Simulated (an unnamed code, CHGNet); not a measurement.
For SrSnO3 (I4/mcm, No. 140, 10 atoms in the cell; start mp-12867; a measured phase of this formula has another space group), the machine-learned potential CHGNet 0.3.0 (trained on PBE and PBE+U data) gives:

```
Property               Value
-------------------  -------
lattice parameter a  5.740 Å
c axis length        8.334 Å
```

Task: What does r²SCAN+rVV10 (plane waves, PAW; the unnamed code) give for the same quantities?

Result: 
- lattice constant a: 5.656 Å (decreases by 1.5 %)
- lattice parameter c: 8.209 Å (shrinks by 1.5 %)

Changes are worked out from the printed values.

Unless a cell is named, each level is at its own relaxed cell (CHGNet 0.3.0 13.73, r²SCAN+rVV10 13.13 Å³/atom).

Caveats: the relaxation could not lower the start's symmetry, so the cell can be a saddle point above a distorted one (CHGNet 0.3.0, r²SCAN+rVV10). The unnamed code's density-functional and Hartree–Fock values are scalar-relativistic unless marked +SOC, with PAW data made under PBE.

A start named mp-… is a Materials Project structure, which need not be a measured phase.
